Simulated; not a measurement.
System: interstitial H in ZrC (Fm-3m) (neutral cell). Method: PBE, PAW (plane waves to 420 eV).

64-site cell at the relaxed PBE lattice, a 2×2×2 k-point mesh shifted by half a step, smearing 0.10 eV, spin-restricted, no finite-size correction. No zero-point or tunnelling terms. Sites that were not tried may lie lower.

The step: a direct jump of one H atom; the atom moves 1.28 Å along (-0.27, 0.00, 0.00) of the unit cell; the moving atom starts with neighbours C at 1.15; 3 Zr at 2.02 Å and ends with C at 1.15; 3 Zr at 2.02 Å. On the band's own sampling the forward barrier is 0.26 eV. Harmonic modes of the moving H atom alone, all others held, come from finite differences of 0.015 Å. The saddle point's order was not checked, and it lies on a symmetry element of the cell, where a band can be held.

Problem. Give the atom's modes at both geometries.

Solution. start 37.6, 37.9, 66.9 THz; saddle point 23.6i, 52.4 and 77.5 THz.

Problem. What attempt frequency and zero-point change of the barrier follow from these modes alone, and what classical rate at 300 K?

Solution. ν = (37.6 × 37.9 × 66.9) / (52.4 × 77.5) ≈ 23 THz. The zero-point energy changes the barrier by h/2 × (129.9 − 142.4) THz = -0.026 eV. The classical rate is ν exp(−0.26/0.0259) ≈ 1e9 s⁻¹. One atom's modes give a rough prefactor, not that of the whole cell.
